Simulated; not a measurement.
A self-consistent single point of AlN (F-43m, 2 atoms in the cell) with the unnamed code.

Level of theory: LDA (PW92), PAW files made with PBE (plane waves; the unnamed code).

The change in words: lattice scaled by 0.98. Reference geometry:
```
AlN
1.0
    0.00000     2.18399     2.18399
    2.18399     0.00000     2.18399
    2.18399     2.18399     0.00000
Al N
1 1
Direct
  0.00000   0.00000   0.00000
  0.75000   0.75000   0.75000
```

Reference input (self-consistent single point, DFT, LDA (PW92), plane waves, PAW files made with PBE): basis.ecutwfc = 420 eV; kpoints.mp_grid.grid = 7 7 7; hamiltonian.xc = lda; hamiltonian.pseudopotentials = {kind: paw} (the program's default PAW files); scf.occupations.method = fixed. This run's input differs from it in these lines:

Unnamed-code input:
```diff
@@ -2,8 +2,8 @@
   lattice:
-    - [0.000000, 2.183995, 2.183995]
-    - [2.183995, 0.000000, 2.183995]
-    - [2.183995, 2.183995, 0.000000]
+    - [0.000000, 2.140315, 2.140315]
+    - [2.140315, 0.000000, 2.140315]
+    - [2.140315, 2.140315, 0.000000]
   atoms:
     - { symbol: Al, position_ang: [0.000000, 0.000000, 0.000000] }
-    - { symbol: N, position_ang: [3.275993, 3.275993, 3.275993] }
+    - { symbol: N, position_ang: [3.210473, 3.210473, 3.210473] }
 basis:
```

Log, with long lists cut:

```
SCF iter   1: F=—  HF=-891.416258 eV  |F-HF|=—  |Δ(HF+E_count)|=         —  Δρ=1.45e-1  dr2=4.87e0  ethr=3.10e-3  ⟨swp⟩=4.2  Hψ=1047  notcnv=0  defer=3
all-band conjugate gradients solve this SCF's bands
preconditioner: auto → none
SCF iter   2: F=—  HF=-890.020818 eV  |F-HF|=—  |Δ(HF+E_count)|=    1.40e0  Δρ=7.73e-2  dr2=6.87e-1  ethr=3.10e-3  ⟨swp⟩=2.8  Hψ=502  notcnv=0  defer=25
SCF iter   3: F=—  HF=-889.806712 eV  |F-HF|=—  |Δ(HF+E_count)|=   2.14e-1  Δρ=2.25e-2  dr2=4.98e-2  ethr=3.10e-3  ⟨swp⟩=2.4  Hψ=342  notcnv=0  defer=36
SCF iter   4: F=—  HF=-889.785637 eV  |F-HF|=—  |Δ(HF+E_count)|=   2.11e-2  Δρ=7.89e-4  dr2=3.99e-5  ethr=6.22e-4  ⟨swp⟩=2.0  Hψ=209  notcnv=0  defer=38
SCF iter   5: F=—  HF=-889.785610 eV  |F-HF|=—  |Δ(HF+E_count)|=   2.67e-5  Δρ=2.50e-4  dr2=4.79e-6  ethr=4.98e-7  ⟨swp⟩=2.0  Hψ=240  notcnv=0  defer=38
SCF iter   6: F=-889.785607 eV  HF=-889.785607 eV  |F-HF|=3.38e-8  |Δ(HF+E_count)|=   2.83e-6  Δρ=2.75e-5  dr2=7.12e-8  ethr=1.25e-9  ⟨swp⟩=4.3  Hψ=922  notcnv=0
SCF 1 converged in 6 iterations: F = -889.785607 eV  dr2 = 7.12e-8
Free energy (F): -889.785607 eV
Internal energy: -889.785607 eV  (E = F + TS)
E sigma→0 (E₀):  -889.785607 eV
Fermi energy:    7.317126 eV
--- Forces (eV/Å), atoms counted from 1 ---
  atom   1  Al    -0.00000000     0.00000000     0.00000000
  atom   2  N      0.00000000    -0.00000000     0.00000000
--- Stress (GPa, compression-positive) ---
        9.775686       0.000000      -0.000000
        0.000000       9.775686       0.000000
       -0.000000       0.000000       9.775686
  P = ⅓ Tr σ = 9.7757 GPa (97.757 kbar)
  The stress holds the Pulay correction. Without it, at fixed plane waves, as pw.x and ABINIT print it: P = 9.4008 GPa
```

The run converged in 6 iterations. Against the reference run the free energy goes up by 10.4 meV/atom, the pressure goes from -3.63 to 9.78 GPa and the gap on the mesh goes from 3.542 to 3.587 eV. This Γ-centred 7 7 7 mesh misses the X point, where zinc-blende AlN has its conduction-band minimum, so both values lie above the true indirect gap at this level, and their small change needn't be that of the true gap.

The starting cell comes from a database of computed structures (which also holds hypothetical and non-ambient phases and stackings), without a prior relaxation at this level. For this run, on top of that: lattice scaled by 0.98. With a pressure of about 10 GPa the cell is away from its equilibrium volume at this level. The unnamed code's pressure includes its estimate of the finite-basis (Pulay) stress.
